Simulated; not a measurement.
BeSe under load (space group Imm2), r2SCAN with spin-orbit coupling, rigid bands. Condition of this run: uniaxial stress along [110] of 2 GPa (compression positive) (the target of the relaxation). Band gap 2.89 eV, N_c = 1.28e19 cm⁻³ and N_v = 1.09e19 cm⁻³ at 300 K, conductivity masses along y (a = (-0.02, 2.56, 2.59) Å; b = (2.56, -0.02, 2.59) Å; c = (2.55, 2.55, 0.00) Å) of 0.410 mₑ (electrons) and 0.476 mₑ (holes). Take k_BT = 0.02585 eV.

**Question.** A film of it is 5 nm thick, with its normal along the direction named. Estimate the confinement energies in an infinite well.

**Answer.** ħ²π²/(2m t²) = 0.376 eV·nm²/(m/mₑ × t²) gives 36.7 meV for electrons and 31.6 meV for holes, so the gap would widen to about 2.96 eV. Finite barriers and nonparabolic bands lower this, and with several valleys or bands the heaviest mass along the normal sets the lowest level, not this average.

**Question.** What thermal injection velocity √(2k_BT/πm) limits a ballistic channel along the direction named?

**Answer.** 8.40e6 cm/s for electrons and 7.80e6 cm/s for holes, a ratio of √(m_h/m_e) = 1.08, for dilute carriers.

**Question.** Find the intrinsic carrier density and the intrinsic Fermi level.

**Answer.** n_i = √(N_c N_v) exp(−E_g/2k_BT) = 1.18e19 × exp(−55.90) cm⁻³, good to only one figure because the gap is rounded; the unrounded gap of 2.89375 eV gives 5.8e-6 cm⁻³. The level lies (k_BT/2) ln(N_v/N_c) = -2 meV from mid-gap (positive towards the conduction band). Each 0.1 eV added to the gap lowers n_i by a factor of 6.9.

Rigid bands with the computed gap; masses take one relaxation time for all states.
